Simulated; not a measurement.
**Ag2O: energy against strain**

Ag2O (cuprite, Pn-3m, 18.575 Å³/atom at rest) under an equal strain ε in the (001) plane with the normal axis free, as in a coherent film. PBE in a plane-wave DFT program (PAW, default set), 420 eV, 7×7×7 Γ-centred mesh, Fermi-Dirac smearing 0.05 eV; ions are relaxed within the symmetry of each cell.

Here s stands for strain and y for E less E0.

```csv
strain (%),E less E0 (meV/atom)
-3.00,?
-1.20,0.19
-0.60,0.03
0.00,0.00
0.60,0.02
1.20,0.20
```

### Question
Fit y against s with a parabola, and predict the withheld value at s = -3.00.

### Answer
Least squares gives y = -0.016 + 0.0017·s + 0.1448·s². Residuals (row less fit): 0.000, -0.005, 0.016, -0.017, 0.005; standard error 0.017 (degrees of freedom: 2). Twice the quadratic coefficient over the volume, 2 × 0.1448 meV × 10⁴ × 0.1602 / 18.575 Å³, is twice the biaxial elastic modulus of this plane = 25 ± 2 GPa. At the withheld row, y = -0.016 + 0.0017 × (-3.0) + 0.1448 × (-3.0)² = 1.282 meV/atom. The calculation gives 1.39 meV/atom, 0.108 meV/atom above the prediction (7.8 % of the range of y in the table). The row lies outside the fitted rows, so this is an extrapolation. From the scatter of the fitted rows alone, a prediction at this place has a standard error of 0.112 meV/atom, so the miss is 1.0 times that.

The fitted energies are so small that numerical offsets of a few hundredths of a meV/atom between runs, as from the plane-wave basis changing with the cell, matter here. The unstrained run seems to lie slightly high against the strained ones, which lowers the fitted curvature, so the miss is no sign of anharmonicity. This level leaves no gap over 0.05 eV at strain -3.00, -1.20, -0.60, 0.00, 0.60, 1.20, where the mesh may be coarse. The primitive cell can neither tilt nor turn polar against its symmetry, as such crystals can under strain. Rows are the converged runs of the series near zero and its far end; series whose fitted rows scatter by over a few per cent of the range, as at a crossing or softening among them, aren't shown in this form. Most that stay on the fit to the last digits aren't either.
